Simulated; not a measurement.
Consider this model of amorphous Si₂₄O₅₆B₂P₂.

```yaml
crystal:
  lattice:
    - [10.77157, 0.00000, 0.00000]
    - [0.00000, 10.77157, 0.00000]
    - [0.00000, 0.00000, 10.77157]
  atoms:
    - { symbol: Si, position: [0.79865, 0.83037, 0.06356] }
    - { symbol: Si, position: [0.62178, 0.46196, 0.34048] }
    - { symbol: Si, position: [0.60023, 0.08902, 0.56107] }
    - { symbol: Si, position: [0.08274, 0.22727, 0.07818] }
    - { symbol: Si, position: [0.80397, 0.16432, 0.73469] }
    - { symbol: Si, position: [0.85114, 0.13740, 0.46702] }
    - { symbol: Si, position: [0.05990, 0.93260, 0.06962] }
    - { symbol: Si, position: [0.55324, 0.97695, 0.11694] }
    - { symbol: Si, position: [0.41898, 0.89425, 0.62303] }
    - { symbol: Si, position: [0.01583, 0.33950, 0.34342] }
    - { symbol: Si, position: [0.21748, 0.27191, 0.84749] }
    - { symbol: Si, position: [0.32767, 0.81578, 0.12322] }
    - { symbol: Si, position: [0.83349, 0.30355, 0.96561] }
    - { symbol: Si, position: [0.91447, 0.92441, 0.83577] }
    - { symbol: Si, position: [0.24841, 0.53344, 0.86375] }
    - { symbol: Si, position: [0.24622, 0.68384, 0.61476] }
    - { symbol: Si, position: [0.48084, 0.45212, 0.99354] }
    - { symbol: Si, position: [0.85779, 0.55515, 0.46798] }
    - { symbol: Si, position: [0.24125, 0.44287, 0.45580] }
    - { symbol: Si, position: [0.97998, 0.73696, 0.63570] }
    - { symbol: Si, position: [0.42332, 0.89770, 0.89568] }
    - { symbol: Si, position: [0.27644, 0.07980, 0.76501] }
    - { symbol: Si, position: [0.62012, 0.25079, 0.12704] }
    - { symbol: Si, position: [0.74197, 0.56768, 0.96433] }
    - { symbol: O, position: [0.20967, 0.25856, 0.00127] }
    - { symbol: O, position: [0.28164, 0.62981, 0.74727] }
    - { symbol: O, position: [0.17777, 0.40771, 0.79835] }
    - { symbol: O, position: [0.41819, 0.26131, 0.33742] }
    - { symbol: O, position: [0.38517, 0.78184, 0.98686] }
    - { symbol: O, position: [0.59392, 0.55113, 0.99213] }
    - { symbol: O, position: [0.75224, 0.21795, 0.06054] }
    - { symbol: O, position: [0.66946, 0.10429, 0.69444] }
    - { symbol: O, position: [0.93040, 0.87446, 0.12961] }
    - { symbol: O, position: [0.50637, 0.56130, 0.30610] }
    - { symbol: O, position: [0.04219, 0.91423, 0.91841] }
    - { symbol: O, position: [0.39048, 0.46457, 0.87838] }
    - { symbol: O, position: [0.07255, 0.07891, 0.11155] }
    - { symbol: O, position: [0.95263, 0.47251, 0.38145] }
    - { symbol: O, position: [0.18508, 0.86384, 0.12350] }
    - { symbol: O, position: [0.52650, 0.98299, 0.96678] }
    - { symbol: O, position: [0.42893, 0.91442, 0.18299] }
    - { symbol: O, position: [0.39398, 0.48581, 0.11771] }
    - { symbol: O, position: [0.81478, 0.50249, 0.60662] }
    - { symbol: O, position: [0.88305, 0.06923, 0.81677] }
    - { symbol: O, position: [0.57027, 0.11641, 0.17481] }
    - { symbol: O, position: [0.92107, 0.69087, 0.50099] }
    - { symbol: O, position: [0.73256, 0.55294, 0.38104] }
    - { symbol: O, position: [0.48912, 0.19457, 0.55830] }
    - { symbol: O, position: [0.64739, 0.36093, 0.23205] }
    - { symbol: O, position: [0.06496, 0.31428, 0.20292] }
    - { symbol: O, position: [0.29675, 0.97840, 0.87633] }
    - { symbol: O, position: [0.33616, 0.69311, 0.21860] }
    - { symbol: O, position: [0.91671, 0.86020, 0.69779] }
    - { symbol: O, position: [0.75589, 0.57146, 0.81233] }
    - { symbol: O, position: [0.67967, 0.89435, 0.13208] }
    - { symbol: O, position: [0.18831, 0.59108, 0.98088] }
    - { symbol: O, position: [0.53465, 0.95424, 0.54415] }
    - { symbol: O, position: [0.20469, 0.57039, 0.52234] }
    - { symbol: O, position: [0.52929, 0.31211, 0.02221] }
    - { symbol: O, position: [0.81895, 0.44656, 0.00920] }
    - { symbol: O, position: [0.35898, 0.77109, 0.55794] }
    - { symbol: O, position: [0.91413, 0.23016, 0.36896] }
    - { symbol: O, position: [0.97577, 0.26279, 0.97833] }
    - { symbol: O, position: [0.57808, 0.38544, 0.46597] }
    - { symbol: O, position: [0.95468, 0.62167, 0.73168] }
    - { symbol: O, position: [0.28085, 0.49077, 0.31397] }
    - { symbol: O, position: [0.12428, 0.77333, 0.61896] }
    - { symbol: O, position: [0.78650, 0.67943, 0.05564] }
    - { symbol: O, position: [0.79984, 0.86909, 0.91665] }
    - { symbol: O, position: [0.14124, 0.15170, 0.77798] }
    - { symbol: O, position: [0.74971, 0.83017, 0.37029] }
    - { symbol: O, position: [0.70002, 0.12109, 0.45050] }
    - { symbol: O, position: [0.31399, 0.00545, 0.63793] }
    - { symbol: O, position: [0.13685, 0.33708, 0.43694] }
    - { symbol: O, position: [0.35277, 0.20952, 0.80013] }
    - { symbol: O, position: [0.47374, 0.85499, 0.75990] }
    - { symbol: O, position: [0.35778, 0.38113, 0.53287] }
    - { symbol: O, position: [0.78831, 0.28793, 0.82028] }
    - { symbol: O, position: [0.90537, 0.99524, 0.43784] }
    - { symbol: O, position: [0.88010, 0.18963, 0.60502] }
    - { symbol: B, position: [0.84154, 0.56141, 0.71896] }
    - { symbol: B, position: [0.82735, 0.90711, 0.40050] }
    - { symbol: P, position: [0.45802, 0.29869, 0.46297] }
    - { symbol: P, position: [0.37938, 0.55857, 0.23645] }
```

Methods: PBE, scalar-relativistic without spin-orbit coupling; r2SCAN, scalar-relativistic without spin-orbit coupling; HSE06, scalar-relativistic without spin-orbit coupling. Neutral PBE cell, which sets geometry, pressure and energy: sampling: a 2×2×2 Γ-centred mesh; Fermi-Dirac width 0.02 eV; no spin polarisation. Exact exchange is cut at the faces of this 11 Å cell, which leaves hybrid gaps a finite-size error.

The cell was made by melting and quenching with the CHGNet potential and then relaxed with DFT. O atoms were pushed apart under 1.9 Å during the dynamics, to hinder bonds among them. The hot cell started wider than the set density and was brought back towards it in steps. It is the lowest in DFT energy of 2 quenches. It is a model cell: composition and starting density were chosen by hand, and all elements were melted together. No dispersion term was used. Its density started from a set value of 2.20 and ended at 2.20 g/cm³. The quench (nominally 400 K/ps over its main leg) was far faster than any real one, so the model tends to hold more defects than a real film. Values belong to this one cell and scatter from quench to quench. The volume was held where the preparation left it.

**Question.** Give the pressure and the spacing of the highest filled and lowest empty levels.

**Answer.** 
- Pressure on a 2×2×2 Γ-centred mesh: 6.6 kbar
- Largest force and stress component on that mesh (the relaxation ran on the zone centre alone): 0.02 eV/Å and 1.9 GPa
- Level gap on a 2×2×2 Γ-centred mesh (PBE): 2.90 eV
- Level gap at the zone centre (PBE): 2.90 eV
- Level gap at the zone centre (r2SCAN): 3.49 eV
- Level gap at the zone centre (HSE06): 4.54 eV
- Distance between the nearest levels spread over more than a fifth of the atoms or a third of the atoms of their main element (six at least) (PBE, zone centre): 5.46 eV

**Question.** At PBE and the zone centre, how localised are the states just below and above the Fermi level (participation number: the atoms over which a state spreads)?

**Answer.** The highest filled state is spread over 1.4 atoms' worth, largest on O56, with weights by element (charge in smoothed Voronoi cells) O 0.93, Si 0.07, P 0.00. The lowest empty state is spread over 73.6 atoms' worth, largest on O79, with weights by element (charge in smoothed Voronoi cells) O 0.70, Si 0.25, B 0.03.

At PBE the levels at the filled edge of the gap are localised (band-tail or defect states), and the nearest spread-out levels lie 5.5 eV apart at the zone centre.

Neighbours within Si-Si 2.60 Å, Si-O 1.90 Å, Si-B 2.28 Å, Si-P 2.55 Å, O-O 1.58 Å, O-B 1.80 Å, O-P 2.08 Å, B-B 1.97 Å, B-P 2.23 Å, P-P 2.50 Å count as bonded. Two cations that share two anions don't count as bonded, nor two that share one unless they lie closer than Si-Si 2.38 Å, Si-B 2.09 Å, Si-P 2.33 Å, B-B 1.80 Å, B-P 2.04 Å, P-P 2.29 Å.

Added carriers, by PBE, scalar-relativistic without spin-orbit coupling on the zone centre alone. Charged cells keep the cell fixed and stand in a uniform background, with no image correction, at a width of 0.01 eV; where the count is odd the moment is locked at 1 μB, unless the neutral cell bore moments. Each starts from the undistorted neutral geometry alone. PBE's self-interaction favours spread-out carriers, so it can miss traps that a hybrid finds.

**Question.** What happens at PBE when the cell takes an extra electron and the atoms relax?

**Answer.** Relaxation lowers the charged cell by 0.02 eV. The largest moves are O71 0.03 Å, O65 0.03 Å, O74 0.03 Å, O56 0.03 Å. The level that holds the added charge spreads over 73.8 atoms' worth, most on O79 (weight 0.02): a carrier spread over the cell. No bond crosses its cut-off with a change of over 0.15 Å. Made neutral again at that geometry, the cell lies +0.02 eV from the neutral start.

**Question.** What happens at PBE when the cell takes a hole and the atoms relax?

**Answer.** Relaxation lowers the charged cell by 0.63 eV. The largest moves are Si15 0.38 Å, O56 0.36 Å, O26 0.30 Å, O42 0.19 Å. The level that was emptied spreads over 1.6 atoms' worth, most on O56 (weight 0.78): a localised (trapped) carrier, which neighbours of that atom can share. No bond crosses its cut-off with a change of over 0.15 Å. Made neutral again at that geometry, the cell lies +0.90 eV from the neutral start.

A PBE run started with 1 μB on atoms that lack a bond or may hold spare charge lost its moments; other starts weren't tried.
